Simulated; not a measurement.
# orthorhombic SnSe: the defect Se on the Sn site (broken-bond start)

Calculation: PBE-D3(BJ), PAW (plane waves to 420 eV). A supercell of 72 sites (1×3×3 repeats of a cell of 8 atoms) was used; the energies come from a 2×2×2 shifted sampling of its zone. Sites at the start: the Sn site; started 0.95 Å off site, one bond broken. Energies of charged states are corrected for periodic images (point charge plus alignment at distant sites). Dielectric constants: PBE linear response of the host. Host gap at this level: 0.42 eV. A cell of this size leaves errors of a few tenths of an eV. The semilocal functional narrows the gap, so deep levels can fall outside it. Spin–orbit coupling is left out, which matters for these heavy elements. Each state is the lowest found from its start.

Formation energies E_f are given with the Fermi level at the valence-band maximum. Chemical conditions: Se-rich (Δμ(Se) = 0.00 eV, Δμ(Sn) = -0.92 eV; only phases computed here count, gases as isolated molecules at 0 K); Sn-rich (Δμ(Se) = -0.92 eV, Δμ(Sn) = 0.00 eV; only phases computed here count, gases as isolated molecules at 0 K). Reference phases: Se: trigonal Se, Sn: beta tin.

Charges with a result: +1, 0, −1. Others weren't obtained, and one of them could lie lower, also by skipping a charge.

```tsv
charge	moment (μB)	point group	largest move off a lattice site (Å)	image correction with alignment (eV)	E_f, Se-rich (eV)	E_f, Sn-rich (eV)
+1†	quenched	–	0.83	-0.02	–	–
0	not spin-polarised	C1	1.15	0.00	1.15	2.99
−1	1.0	C1	0.35	0.07	1.44	3.28
```

† Not settled in this cell, so no level is given: charge +1: a level filled in part, carriers not clearly localised, level within 0.1 eV of a band edge or past it.

Point groups are those of the whole cell at tolerances of 0.03 and 0.1 Å ("near" where only the looser one holds); none is given for unsettled states.

Starting moments that weren't kept: charge +1 began with 1 μB and ended with 0.0.

Not the lowest form: the same atoms on another site or from another start ended lower, by 0.26 eV at charge +1, which is only a rough figure, as that charge isn't settled here. The level below joins the states reached from this start, and they differ in shape: the neutral defect stays far off the site, while at charge −1 the Se atom moves back close to it.

Transition levels above the valence-band maximum: ε(0/−1) = 0.30 eV.

Flagged in the runs: a host whose relaxation on this sampling wasn't shown to rest, a strain field that reaches the edge of the cell.
